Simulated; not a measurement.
## N on the (0001) surface of alpha quartz (every outer O closed by H; a constructed slab, bottom: O), one in a cell of 22 Å², started at the site 'over Si at depth 1.0 Å'

Host crystal: alpha quartz, with a band gap (PBE, scalar-relativistic without spin-orbit coupling).

Level of theory: PBE (plane waves to 420 eV, PAW).

Model: 22-atom slab, 9.4 Å thick at the start with caps and adatoms under the adsorbate (thin: gaps and levels are the slab's own), 5x5x1 mesh, Fermi-Dirac 0.01 eV, dipole correction, 10 atoms held, the rest relaxed; no symmetry held; spin-polarised, ending with about 1.0 μB a cell; orders that need a larger cell were not tried, no spin-orbit, no U, no dispersion correction. At the end it is bonded to O + Si. In PBE this state lies 0.70 eV over the lowest of the starts that converged ('top H', where the adsorbate took H from the surface, giving HN).

| Item | Result |
|---|---|
| energy of the end state, in which the adsorbate paired with a surface O atom, against ½ N2(g) | 4.21 eV |
| gap of the slab on its k-mesh | 1.60 eV |
| highest filled level below the top vacuum level | 4.95 eV |
| change of the step from the bottom to the top vacuum level, against the clean slab | -1.88 eV |
| energy released by relaxation | 4.05 eV |
| height of the binding atom over the mean of the host atoms within 0.3 Å of the top one | -0.930 Å |
| magnetic moment of the cell | 1.00 μB |
| largest move of a host atom | 1.54 Å |
| caution | the clean host was not checked against rearrangement in a larger or rattled cell |
| caution | the host itself rearranges in this cell, so the energy holds part of a reconstruction |
| cost | around 29 core-minutes (rough) |

A negative adsorption energy means that the adsorbate is more stable on the surface than in its reference.
